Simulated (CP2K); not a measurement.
# Several settings converged on Ge (R-3m, 2 atoms in the cell)

```yaml
crystal:
  lattice:
    - [4.02081, 0.00000, 0.00000]
    - [2.01041, 3.48213, 0.00000]
    - [2.01041, 1.16071, 3.28298]
  atoms:
    - { symbol: Ge, position: [0.00508, 0.00508, 0.00508] }
    - { symbol: Ge, position: [0.25000, 0.25000, 0.25000] }
```

Base method: PBE, GPW, TZVP-MOLOPT-SR-GTH basis, GTH-PBE potentials (GTH_POTENTIALS) in CP2K 2026.2.

Base settings: CUTOFF = 400 Ry; REL_CUTOFF = 50 Ry; SMEAR/METHOD = FERMI_DIRAC; ELECTRONIC_TEMPERATURE = 116.05 K; KPOINTS/SCHEME = MONKHORST-PACK 3 3 3; XC_FUNCTIONAL = PBE; Ge/BASIS_SET = TZVP-MOLOPT-SR-GTH-q4; Ge/POTENTIAL = GTH-PBE-q4; METHOD = GPW; EPS_DEFAULT = 1e-10.

**The setting basis**

Level of the last step: DFT PBE, GPW, TZV2P-MOLOPT-PBE-GTH basis, GTH-PBE potentials (POTENTIAL_UZH).

Moved along: Ge/BASIS_SET. The potential file changes with the family: the MOLOPT-SR sets ran with GTH_POTENTIALS, the MOLOPT-PBE sets with POTENTIAL_UZH, so differences between the families need not come from the basis alone.

The second cell is the first with its lattice scaled by 0.98.

The mesh stays at the base's, so the ladder's end is converged at best in this setting alone.

The sets are ordered by size and need not be nested.

Only quantities that move along the ladder and can be compared are tabulated.

```tsv
basis (functions)	energy of the compressed cell less the first (meV/atom)	pressure (GPa)	largest difference of a force vector from the last step's (eV/Å)
SZV-MOLOPT-SR-GTH-q4 (8)	1.31	-2.58	0.415
DZVP-MOLOPT-SR-GTH-q4 (26)	65.50	6.55	0.002
DZVP-MOLOPT-PBE-GTH-q4 (26)	62.98	6.22	0.005
TZVP-MOLOPT-PBE-GTH-q4 (34)	61.59	6.02	0.002
TZVP-MOLOPT-SR-GTH-q4 (34)	62.25	6.14	0.003
TZV2P-MOLOPT-SR-GTH-q4 (44)	62.01	6.13	0.000
TZV2P-MOLOPT-PBE-GTH-q4 (58)	61.72	6.05	0.000
```

Coarsest basis (functions) that holds the energy of the compressed cell less the first within 2 meV/atom of the last step, with all finer ones: DZVP-MOLOPT-PBE-GTH-q4 (26); the step before is off by 3.8 meV/atom.

Coarsest basis (functions) that holds the pressure within 0.2 GPa of the last step, with all finer ones: DZVP-MOLOPT-PBE-GTH-q4 (26); the step before is off by 0.50 GPa.

Coarsest basis (functions) that holds the forces within 0.01 eV/Å of the last step, with all finer ones: DZVP-MOLOPT-SR-GTH-q4 (26); the step before is off by 0.41 eV/Å.

**The setting rel cutoff**

The second cell is the first with its lattice scaled by 0.98.

The mesh stays at the base's, so the ladder's end is converged at best in this setting alone.

Only quantities that move along the ladder and can be compared are tabulated.

| REL_CUTOFF | free energy less the last step's (meV/atom) | energy of the compressed cell less the first (meV/atom) | pressure (GPa) | largest difference of a force vector from the last step's (eV/Å) |
|---|---|---|---|---|
| 10 Ry | -49.46 | 54.62 | 6.45 | 0.037 |
| 20 Ry | -1.52 | 62.41 | 6.19 | 0.004 |
| 30 Ry | -0.03 | 62.26 | 6.15 | 0.000 |
| 100 Ry | 0.00 | 62.25 | 6.14 | 0.000 |

Coarsest REL_CUTOFF that holds the forces within 0.01 eV/Å of the last step, with all finer ones: 20 Ry; the step before is off by 0.037 eV/Å.

Coarsest REL_CUTOFF that holds the free energy within 5 meV/atom of the last step, with all finer ones: 20 Ry; the step before is off by 49 meV/atom.

Coarsest REL_CUTOFF that holds the energy of the compressed cell less the first within 2 meV/atom of the last step, with all finer ones: 20 Ry; the step before is off by 7.6 meV/atom.

The energy difference between the two cells stays within 1 meV/atom of the last step's from 20 Ry on, the total only from 30 Ry on: much of the error is common to both cells and cancels.

On the base run: the starting cell has typed, rounded lattice constants, without a prior relaxation at this level. Its lattice was rescaled by up to half a per cent. One atom was moved a little off its site on purpose, which lowers the symmetry of the diamond structure to R-3m. Values carry the incompleteness of an atom-centred basis. In the base run, with a pressure of about 6 GPa the cell is away from its equilibrium volume at this level. Germanium is a semiconductor, but PBE closes its gap or nearly so, and for that this mesh is coarse (it stands for a supercell whose shortest vector is 12 Å).

Left out of this page: 3 runs of the series outside the window shown, repeating another row's setting, or not comparable.
